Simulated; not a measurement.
**Short convergence ladders for TiN (Fm-3m, 2 atoms in the cell)**

```yaml
crystal:
  lattice:
    - [0.00000, 2.13060, 2.13060]
    - [2.13060, 0.00000, 2.13060]
    - [2.13060, 2.13060, 0.00000]
  atoms:
    - { symbol: Ti, position: [0.00000, 0.00000, 0.00000] }
    - { symbol: N, position: [0.50000, 0.50000, 0.50000] }
```

Base method: PBEsol, PAW files made with PBE (plane waves).

Base settings: basis.ecutwfc = 420 eV; kpoints.mp_grid.grid = 13 13 13; hamiltonian.xc = pbesol; hamiltonian.pseudopotentials = {kind: paw} (the program's default PAW files); scf.occupations.method = fermi_dirac; scf.occupations.width = 0.1 eV.

Core times come from one kind of shared machine, to one figure; runs under 30 s give none.

**Zone-centre phonons against the mesh**

In this ladder: phonons.method = dfpt.

Frequencies are those of the unrelaxed cell. TiN is a metal, so there is no LO-TO splitting to add.

Only quantities that move along the ladder and can be compared are tabulated.

```tsv
kpoints.mp_grid.grid	highest zone-centre frequency (cm⁻¹)
4 4 4	526.6
5 5 5	507.3
7 7 7	491.1
8 8 8	489.9
10 10 10	486.4
16 16 16	488.8
20 20 20	488.8
24 24 24	488.7
30 30 30	488.8
```

Coarsest kpoints.mp_grid.grid that holds the highest zone-centre frequency within 1 cm⁻¹ of the last step, with all finer ones: 16 16 16; the step before is off by 2.4 cm⁻¹.

**The q mesh of the phonons**

In this ladder: kpoints.mp_grid.grid = 12 12 12; phonons.method = dfpt.

Only quantities that move along the ladder and can be compared are tabulated.

Thermal sums run over frequencies interpolated from this q mesh.

```csv
phonons.qmesh,zero-point energy (meV/atom),vibrational free energy at 300 K (meV/atom),core time / last (rough)
1 1 1,60.14,36.24,–
2 2 2,68.13,46.76,0.05
3 3 3,68.68,48.32,0.1
4 4 4,68.97,48.61,0.3
6 6 6,68.83,48.35,1
```

Coarsest phonons.qmesh that holds the zero-point energy within 1 meV/atom of the last step, with all finer ones: 2 2 2, at about 0.05 of the last step's time; the step before is off by 8.7 meV/atom.

Coarsest phonons.qmesh that holds the vibrational free energy at 300 K within 2 meV/atom of the last step, with all finer ones: 2 2 2, at about 0.05 of the last step's time; the step before is off by 12 meV/atom.

On the base run: the starting cell has typed, rounded lattice constants, without a prior relaxation at this level. Its lattice was rescaled by up to half a per cent. Spin polarisation is off, which suits TiN, a non-magnetic metal. In the base run, with a pressure of about -11 GPa the cell is away from its equilibrium volume at this level.

Keys are those of the program.
